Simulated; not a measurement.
# SiS₂ (space group Ibam, No. 72; made of chains)

```cif
data_S8Si4
_chemical_formula_sum 'S8 Si4'
_space_group_name_H-M_alt 'Ibam'
_space_group_IT_number 72
_space_group_name_Hall '-I 2 2c'
_cell_length_a 6.38711
_cell_length_b 11.12597
_cell_length_c 5.59213
_cell_angle_alpha 90.000
_cell_angle_beta 90.000
_cell_angle_gamma 90.000
loop_
_atom_site_label
_atom_site_type_symbol
_atom_site_symmetry_multiplicity
_atom_site_Wyckoff_symbol
_atom_site_fract_x
_atom_site_fract_y
_atom_site_fract_z
_atom_site_occupancy
S1 S 8 j 0.18094 0.10360 0.00000 1
Si1 Si 4 a 0.00000 0.00000 0.25000 1
```
(The calculation used a cell of 6 atoms; values per cell refer to that cell.)

Calculations: PBE (PAW, no spin-orbit coupling), earlier PAW set. Γ-centred 8×8×8 mesh, Fermi–Dirac width 0.05 eV.

| Property | Value |
|---|---|
| Volume per atom | 33.12 Å³ |
| Density | 1.54 g/cm³ |
| Band gap | 3.10 eV, indirect, Σ₀–Γ (near Σ₀) → G₀–X (25 % along) |
| Electron mass | 1.3 mₑ along a, 1.5 mₑ along b, 0.80 mₑ along c |
| Total energy | -813.993 eV/atom (σ→0; compares only within this code and set-up) |

Masses are band curvatures over ±0.01 Å⁻¹ around the edge. No phonon test of stability was made. No dispersion term is included, though the crystal is made of layers, chains or molecules, so its spacings can come out too wide.
